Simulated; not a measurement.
A run: TiPt3 with a change (biaxial strain −2.00 %, plane normal [111], relaxed out of plane); plane-wave PAW DFT at the PBE level (420 eV), no SOC.

Input:

Input:
```yaml
crystal:
  lattice:
    - [5.4719076757, 0, 0]
    - [2.7359538378, 4.7388110543, 0]
    - [2.7359538378, -1.5796036848, 2.3022815548]
  atoms:
    - { symbol: Ti, position: [0, 0, 0] }
    - { symbol: Pt, position: [0, 0.5, 0] }
    - { symbol: Pt, position: [0.5, 0, 0] }
    - { symbol: Pt, position: [0.5, 0.5, 0] }
basis: { ecutwfc: 420, ecutrho_ratio: 4, xc_grid: 2, fft_grid_basis: typed }
kpoints: { mp_grid: { grid: [15, 15, 15] } }
hamiltonian:
  xc: pbe
  dispersion: none
  pseudopotentials: { kind: paw }
scf: { occupations: { method: fermi_dirac, width: 0.1 } }
relax: { f_tol: 0.005, max_steps: 50, cell: { stress_tol: 0.01, fix: [a, b, gamma] } }
output: { forces: true, stress: true }
checkpoint: { write: state.ck, write_every: 1000 }
```

Output (explanatory and most iteration lines left out):

```
Relaxation: its limit of steps is 50 (relax.max_steps)
Pseudopotential: Ti, paw, valence charge 12
Pseudopotential: Pt, paw, valence charge 18
Crystal: 4 atoms, lattice volume = 59.699 Å³
Basis set: ecut = 420 eV, 1171 PW (Γ), exchange–correlation on 80×80×54 points (8 copies of the dense FFT grid, shifted against one another)
Bands: 40, of which v1, the nominal top of the filled ones, is band 33 counted from 1 (32 counted from 0)
Symmetry: 12 space group operations
Space group: R-3m (ITA 166), of the structure as read, at distance tolerance 3.9e-5 Å
k-points: 344 of 3375
Functional: x = pbe(κ = 0.804, μ = 0.2195149727645171), c = pbe(β = 0.06672455060314922)
SCF iter   1: F=—  HF=-40072.097709 eV  |F-HF|=—  |Δ(HF+E_count)|=         —  Δρ=1.32e-2  dr2=1.51e-1  ethr=1.77e-3  ⟨swp⟩=5.1  Hψ=43950  notcnv=0
SCF iter   2: F=—  HF=-40072.091507 eV  |F-HF|=—  |Δ(HF+E_count)|=   6.20e-3  Δρ=6.93e-3  dr2=4.51e-2  ethr=2.29e-4  ⟨swp⟩=1.4  Hψ=16656  notcnv=0
SCF 1 converged in 6 iterations: F = -40072.088218 eV  dr2 = 6.55e-8
relax step   1: F+E_penalty+E_count = -40072.08821832 eV  Δ(F+E_penalty+E_count) = +0.000e0 eV  max|allowed force component| = 9.203e-29 eV/Å  Δτ_max = 0.0000 Å  P = +8.046 GPa  Ω = 59.699 Å³  fix = [a, b, gamma]  reactions: a +11.163, b +11.163 GPa  (6 SCF iters, dr2 threshold 1.00e-7 eV, accepted)
[... steps on the carried basis left out ...]
relax step   4: F+E_penalty+E_count = -40072.08953855 eV  Δ(F+E_penalty+E_count) = -3.069e-6 eV  max|allowed force component| = 2.472e-29 eV/Å  Δτ_max = 0.0000 Å  P = +6.985 GPa  Ω = 59.953 Å³  energy of the carried Pulay correction = -1.061e-4 eV  fix = [a, b, gamma]  reactions: a +10.477, b +10.477 GPa  (6 SCF iters, dr2 threshold 4.04e-9 eV, accepted)
Crystal: 4 atoms, lattice volume = 59.953 Å³
SCF iter   1: F=—  HF=-40072.089645 eV  |F-HF|=—  |Δ(HF+E_count)|=         —  Δρ=1.92e-5  dr2=2.01e-8  ethr=1.47e-8  ⟨swp⟩=3.8  Hψ=81823  notcnv=0
SCF iter   2: F=—  HF=-40072.089646 eV  |F-HF|=—  |Δ(HF+E_count)|=   6.70e-7  Δρ=9.83e-6  dr2=5.08e-9  ethr=3.05e-11  ⟨swp⟩=2.3  Hψ=24561  notcnv=0
SCF 5 converged in 9 iterations: F = -40072.089646 eV  dr2 = 2.35e-18
SCF converged after 9 iterations
Free energy (F): -40072.089646 eV
Internal energy: -40072.027423 eV  (E = F + TS)
E sigma→0 (E₀):  -40072.058534 eV
Entropy (-TS):   -0.062222 eV (-15.556 meV/atom)
Fermi energy:    22.184064 eV
--- Forces (eV/Å), atoms counted from 1 ---
  atom   1  Ti    -0.00000000     0.00000000     0.00000000
  atom   2  Pt     0.00000000     0.00000000     0.00000000
  atom   3  Pt     0.00000000    -0.00000000     0.00000000
  atom   4  Pt     0.00000000    -0.00000000     0.00000000
--- Stress (GPa, compression-positive) ---
       10.476047      -0.000000       0.000000
       -0.000000      10.476047       0.000000
        0.000000       0.000000      -0.003328
  P = ⅓ Tr σ = 6.9829 GPa (69.829 kbar)
--- Relaxed structure (4 steps of the walk, 3 accepted, 1 SCFs on fresh bases) ---
  cell:  # Å, volume = 59.9531 Å³
    - [5.47190767568888, 2.8867418141976465e-11, 7.922415620319785e-11]
    - [2.7359538378194395, 4.7388110543240645, 7.391727914045075e-11]
    - [2.7359538378192974, -1.5796036847721808, 2.312084381266413]
  atoms:
    - { symbol: Ti, position: [-1.820034569663981e-47, 5.249118930865514e-49, 8.866333038693295e-48] }
    - { symbol: Pt, position: [-1.59933319496065e-17, 0.5, -3.2311742677852644e-27] }
    - { symbol: Pt, position: [0.5, 1.6155871338926322e-27, 0.0] }
    - { symbol: Pt, position: [0.5, 0.5000000000000001, 6.462348535570529e-27] }
```

Stability against distortions was not tested. The final runs are not spin-polarised. The cell was made from TiPt$_{3}$ in the Cu3Au type structure (space group Pm-3m, No. 221) by this change: biaxial strain −2.00 %, plane normal [111], relaxed out of plane.
